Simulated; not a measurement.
## Ba: response to strain

The parent structure is Ba in the bcc (W type) structure (space group Im-3m, No. 229; a = 4.882 Å; relaxed with 0.1 eV smearing). Axes: x, y, z lie along the cube axes.

Strains are applied to the cell and any free atomic positions relax; under biaxial strain the out-of-plane vector relaxes too.

The values are results of PBEsol (plane waves to 420 eV, PAW, without spin-orbit coupling), not measurements.

Notes on the quantities. pressure: mean of the normal stresses, compression positive. ratio −ε⊥/ε∥: taken from the unstrained cell, which keeps a small residual compression (0.007 GPa); this raises the ratios at small compressive strain and lowers them at small tensile strain, so part of the jump across zero strain is numerical.

```tsv
variant	ratio −ε⊥/ε∥	pressure
base	–	0.0 GPa
biaxial strain −3.00 %, plane normal [001], relaxed out of plane	1.43	0.2 GPa
biaxial strain −2.00 %, plane normal [001], relaxed out of plane	…	0.1 GPa
biaxial strain −1.50 %, plane normal [001], relaxed out of plane	1.30	0.1 GPa
biaxial strain −1.00 %, plane normal [001], relaxed out of plane	1.29	0.1 GPa
biaxial strain −0.50 %, plane normal [001], relaxed out of plane	–	0.0 GPa
biaxial strain +0.50 %, plane normal [001], relaxed out of plane	–	0.0 GPa
biaxial strain +1.00 %, plane normal [001], relaxed out of plane	1.08	-0.1 GPa
biaxial strain +1.50 %, plane normal [001], relaxed out of plane	1.07	-0.1 GPa
biaxial strain +2.00 %, plane normal [001], relaxed out of plane	1.06	-0.1 GPa
```

**Question.** Some entries are withheld; estimate them.

**Answer.** 
- biaxial strain −2.00 %, plane normal [001], relaxed out of plane, ratio −ε⊥/ε∥: 1.35

No phonon test of stability was made.

The program is a quantum-chemistry and plane-wave code.
